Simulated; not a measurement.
Start from BN in the zinc blende structure (space group F-43m, No. 216; a = 3.606 Å).

It is then changed as follows: the cell is scaled by 0.9721 in all directions; the atoms relax in the strained cell.

Levels (PAW): PBEsol (420 eV, spin-orbit coupling left out); HSE06 (420 eV, scalar-relativistic without spin-orbit coupling).

The geometry is relaxed with PBEsol.

PBEsol band gap: 4.38 eV

With HSE06 at the same geometry, the band gap rises by 1.53 eV, from 4.38 eV to 5.91 eV.

Single points use the geometry relaxed with PBEsol. HSE06 gaps are upper bounds (no full band path). No phonon test of stability was made.
